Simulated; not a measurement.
The reference is InN in the zinc blende structure (space group F-43m, No. 216; a = 4.987 Å).

The other end (x = 1) is GaN in the zinc blende structure (space group F-43m, No. 216): 11.38 Å³/atom, gap 1.70 eV; this end may not be an ambient phase.

Level of theory: PBEsol, PAW, cutoff 420 eV, without spin-orbit coupling.

Base values:

```
Property            Value
---------------  --------
Volume per atom  15.50 Å³
```

Perturbation: Ga replaces 25.0 % of the In, ordered in a cell of 8 atoms (starting symmetry I-42m) and fully relaxed.

Starting cell:

```xyz
8
Lattice="0.0000 -4.8735 0.0000 0.0000 0.0000 -4.8735 4.8735 2.4367 2.4367" Properties=species:S:1:pos:R:3 pbc="T T T"
N      3.6551    -1.2184    -1.2184
N      3.6551     1.2184     1.2184
N      1.2184    -1.2184    -3.6551
N      1.2184    -3.6551    -1.2184
Ga     0.0000     0.0000     0.0000
In     0.0000    -2.4367    -2.4367
In     2.4367    -2.4367     0.0000
In     2.4367     0.0000    -2.4367
```

Q: What does the calculation give for the mixing energy and volume per atom after the change?

A: The mixing energy amounts to +0.02 eV/atom (to 0.01 eV only: unlike meshes or grids); the volume per atom shrinks by 1.15 Å³ (15.50 Å³ → 14.35 Å³).

Each cell is one ordered arrangement of few atoms, which overstates ordering effects compared with a random alloy. Whether these cells are dynamically stable was not tested. The final runs are not spin-polarised. This is not the structure that InN has at room temperature and ambient pressure. This is not the structure that GaN has at room temperature and ambient pressure. The zero or small gap of In3GaN4 and InN can change with the level of theory.
